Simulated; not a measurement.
**CdTe, element substitutions**

The parent structure is CdTe in the zinc blende structure (space group F-43m, No. 216; a = 6.489 Å).

Each row replaces one element on all its sites; cell and atoms are relaxed.

Levels (PAW): PBEsol (420 eV, no spin-orbit coupling); r2SCAN (500 eV, without spin-orbit coupling).

Pressures by level, all at the geometries relaxed with PBEsol:

| case | PBEsol | r2SCAN |
|---|---|---|
| base | 0.0 GPa | 1.4 GPa |
| Cd → Al | 0.0 GPa | 0.9 GPa |
| Te → Ru | 0.0 GPa | 1.4 GPa |

Single points use the geometry relaxed with PBEsol. Their cutoffs differ, which shifts pressures a little. Stability against distortions was not tested. As relaxed here, AlTe and CdRu are hypothetical phases, not in the database extracts checked. All final runs are without spin polarisation. An odd electron count without spin: AlTe. CdRu has a high density of states at the Fermi level and may be magnetic at this level.
